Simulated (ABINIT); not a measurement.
## Several settings converged on Ni3Fe (P4mm, 4 atoms in the cell)

```
CELL_PARAMETERS angstrom
      3.53935     0.00000     0.00000
      0.00000     3.53935     0.00000
      0.00000     0.00000     3.53935
ATOMIC_POSITIONS crystal
  Fe 0.00000 0.00000 0.01413
  Ni 0.00000 0.50000 0.50000
  Ni 0.50000 0.00000 0.50000
  Ni 0.50000 0.50000 0.00000
```
Moments meant for the start (each program seeds them in its own way; μB, in the order of the atoms Fe Ni Ni Ni): 3.0 0.5 0.5 0.5.

Base method: PBE, norm-conserving pseudopotentials (PseudoDojo nc-sr-05 PBE standard) (plane waves; ABINIT).

Base settings: pseudos = [Fe.upf, Ni.upf]; ecut = 1333 eV; ixc = 11; nsppol = 2; occopt = 7; tsmear = 0.1 eV; ngkpt = 3 3 3; nshiftk = 1; shiftk = 0 0 0; potentials = PseudoDojo nc-sr-05 PBE standard.

The count of work is k-points × plane waves × bands × iterations; it is no time. 

**The cutoff for other potential files**

Level: DFT, PBE, plane waves, norm-conserving pseudopotentials (PseudoDojo nc-sr-05 PBE stringent).

In this ladder: potentials = PseudoDojo nc-sr-05 PBE stringent.

The mesh stays at the base's, so the ladder's end is converged at best in this setting alone.

Only quantities that move along the ladder and can be compared are tabulated.

| ecut | free energy less the last step's (meV/atom) | pressure (GPa) | largest difference of a force vector from the last step's (eV/Å) | count of work / last |
|---|---|---|---|---|
| 735 eV | 20659.01 | -1179.05 | 1.307 | 0.10 |
| 871 eV | 6538.20 | -521.55 | 0.466 | 0.14 |
| 1116 eV | 432.74 | -59.60 | 0.006 | 0.20 |
| 1605 eV | 1.67 | -0.03 | 0.000 | 0.34 |
| 1932 eV | 1.08 | 0.01 | 0.000 | 0.49 |
| 3211 eV | 0.00 | 0.01 | 0.000 | 1.0 |

Coarsest ecut that holds the free energy within 5 meV/atom of the last step, with all finer ones: 1605 eV, at 0.34 of the last step's count of work; the step before is off by 430 meV/atom.

Coarsest ecut that holds the forces within 0.005 eV/Å of the last step, with all finer ones: 1605 eV, at 0.34 of the last step's count of work; the step before is off by 0.006 eV/Å.

Coarsest ecut that holds the pressure within 1 GPa of the last step, with all finer ones: 1605 eV, at 0.34 of the last step's count of work; the step before is off by 60 GPa.

At the lowest cutoff the pressure lies 1180 GPa under the last step's, the usual sign of Pulay stress in an incomplete plane-wave basis.

**The setting fft**

The mesh stays at the base's, so the ladder's end is converged at best in this setting alone.

Only quantities that move along the ladder and can be compared are tabulated.

| boxcutmin | free energy less the last step's (meV/atom) | pressure (GPa) | largest difference of a force vector from the last step's (eV/Å) |
|---|---|---|---|
| 1.2 | -36.51 | 4.79 | 0.115 |
| 1.5 | -0.05 | 0.22 | 0.000 |
| 1.8 | 0.00 | 0.22 | 0.000 |
| 2.5 | 0.00 | 0.22 | 0.000 |

Coarsest boxcutmin that holds the free energy within 1 meV/atom of the last step, with all finer ones: 1.5; the step before is off by 37 meV/atom.

Coarsest boxcutmin that holds the forces within 0.02 eV/Å of the last step, with all finer ones: 1.5; the step before is off by 0.11 eV/Å.

Coarsest boxcutmin that holds the pressure within 0.2 GPa of the last step, with all finer ones: 1.5; the step before is off by 4.6 GPa.

On the base run: the starting cell has typed, rounded lattice constants, without a prior relaxation at this level. Its lattice was rescaled by up to half a per cent. One atom was moved a little off its site on purpose. The magnetic order is the one reached from the typed start; others were not searched systematically. Without a gap this mesh is coarse (it stands for a supercell whose shortest vector is 11 Å).
